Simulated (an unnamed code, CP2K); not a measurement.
A CP2K input for a self-consistent single point of MgAu (Pm-3m, 2 atoms in the cell) (DFT PBEsol, GPW, DZVP-MOLOPT-SR-GTH basis, GTH-PBE potentials (GTH_POTENTIALS)):

```
&GLOBAL
  PROJECT run
  RUN_TYPE ENERGY_FORCE
  PRINT_LEVEL LOW
&END GLOBAL
&FORCE_EVAL
  METHOD Quickstep
  STRESS_TENSOR ANALYTICAL
  &DFT
    BASIS_SET_FILE_NAME BASIS_MOLOPT
    POTENTIAL_FILE_NAME GTH_POTENTIALS
    &QS
      METHOD GPW
      EPS_DEFAULT 1E-10
    &END QS
    &MGRID
      CUTOFF 1000
      REL_CUTOFF 60
      NGRIDS 5
    &END MGRID
    &SCF
      SCF_GUESS ATOMIC
      EPS_SCF 1E-6
      MAX_SCF 100
      ADDED_MOS 5
      &DIAGONALIZATION
        ALGORITHM STANDARD
      &END DIAGONALIZATION
      &MIXING
        METHOD BROYDEN_MIXING
        ALPHA 0.3
        NBUFFER 12
      &END MIXING
      &SMEAR ON
        METHOD GAUSSIAN
        SIGMA [eV] 0.1
      &END SMEAR
    &END SCF
    &KPOINTS
      SCHEME MONKHORST-PACK 7 7 7
    &END KPOINTS
    &XC
      &XC_FUNCTIONAL
        &PBE
          PARAMETRIZATION PBESOL
        &END PBE
      &END XC_FUNCTIONAL
    &END XC
    &PRINT
      &MO
        EIGENVALUES T
        OCCUPATION_NUMBERS T
        NDIGITS 8
        FILENAME mo
        &EACH
          QS_SCF 0
        &END EACH
        ADD_LAST NUMERIC
      &END MO
      &MULLIKEN OFF
      &END MULLIKEN
    &END PRINT
  &END DFT
  &SUBSYS
    &CELL
      A 3.23851300 0.00000000 0.00000000
      B 0.00000000 3.23851300 0.00000000
      C 0.00000000 0.00000000 3.23851300
      PERIODIC XYZ
    &END CELL
    &COORD
      SCALED
      Mg       0.50000000     0.50000000     0.50000000
      Au       0.00000000     0.00000000     0.00000000
    &END COORD
    &KIND Mg
      BASIS_SET DZVP-MOLOPT-SR-GTH
      POTENTIAL GTH-PBE-q10
    &END KIND
    &KIND Au
      BASIS_SET DZVP-MOLOPT-SR-GTH
      POTENTIAL GTH-PBE-q11
    &END KIND
  &END SUBSYS
  &PRINT
    &FORCES ON
    &END FORCES
    &STRESS_TENSOR ON
    &END STRESS_TENSOR
  &END PRINT
&END FORCE_EVAL
```

### Question
Write the same calculation as an input for the unnamed code.

### Answer
One input that does it (others would too):

Unnamed-code input:
```yaml
crystal:
  lattice:
    - [3.238513, 0.000000, 0.000000]
    - [0.000000, 3.238513, 0.000000]
    - [0.000000, 0.000000, 3.238513]
  atoms:
    - { symbol: Mg, position: [0.500000, 0.500000, 0.500000] }
    - { symbol: Au, position: [0.000000, 0.000000, 0.000000] }
basis:
  ecutwfc: 30.9 Ry
kpoints:
  mp_grid:
    grid: [7, 7, 7]
hamiltonian:
  xc: pbesol
  pseudopotentials:
    paw: { folder: ./paw }
    kind: paw
scf:
  occupations:
    method: gaussian
    width: 0.0073 Ry
output:
  forces: true
  eigenvalues: true
  stress: true
```

Basis, cutoffs, solver keys and any potentials are the target program's own. This input uses DFT, PBEsol, plane waves, PAW files made with PBE. The width in Ry is rounded to four decimals. Both were run: pressure 5.04 GPa in CP2K and 1.22 in the unnamed code. The unnamed code's pressure is the one without its finite-basis correction.

On CP2K: the starting cell comes from a database of computed structures (which also holds hypothetical and non-ambient phases and stackings), without a prior relaxation at this level. Its lattice was rescaled by a random factor within 2.5 % of one. Values carry the incompleteness of an atom-centred basis. The potentials were made for another functional than the one used. With a pressure of about 5 GPa the cell is away from its equilibrium volume at this level.

On the unnamed code: the starting cell comes from a database of computed structures (which also holds hypothetical and non-ambient phases and stackings), without a prior relaxation at this level. Its lattice was rescaled by a random factor within 2.5 % of one.
